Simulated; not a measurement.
Coverage and cell size: H on the (0001) surface of TiB2 (cut with top plane Ti), one adsorbate a 1x1 cell (8 Å²) or 2x2 cell (32 Å²). Symmetry keeps H from sliding off its starting site, so the bridge and top sites need not be minima. Energies against ½ H2(g), without zero-point or thermal terms.

Computed with PBE (plane waves to 420 eV, PAW).

| site, area an adsorbate | atoms | E_ads (eV) | height (Å) | Δ work function (eV) | rough cost |
|---|---|---|---|---|---|
| bridge Ti-Ti (span 3.0 Å), 8 Å² | 11 | -0.93 | 1.17 | … | roughly 40 core-seconds |
| bridge Ti-Ti (span 3.0 Å), 32 Å² | 41 | -0.98 | 1.19 | -0.13 | about 7 core-minutes (a rough figure) |
| over B at depth 1.5 Å, 8 Å² | 11 | -1.28 | 1.00 | … | very roughly 24 core-seconds |
| over B at depth 1.5 Å, 32 Å² | 41 | -1.21 | 1.04 | -0.15 | roughly 5 core-minutes |
| top Ti, 8 Å² | 11 | 0.35 | 1.73 | 2.33 | very roughly 27 core-seconds |
| top Ti, 32 Å² | 41 | … | 1.78 | … | about 6 core-minutes (a rough figure) |

Q: Complete the blanks.

A: 
- bridge Ti-Ti (span 3.0 Å), 8 Å², Δ work function (eV): 0.16
- over B at depth 1.5 Å, 8 Å², Δ work function (eV): -0.30
- top Ti, 32 Å², E_ads (eV): 0.23
- top Ti, 32 Å², Δ work function (eV): 0.11
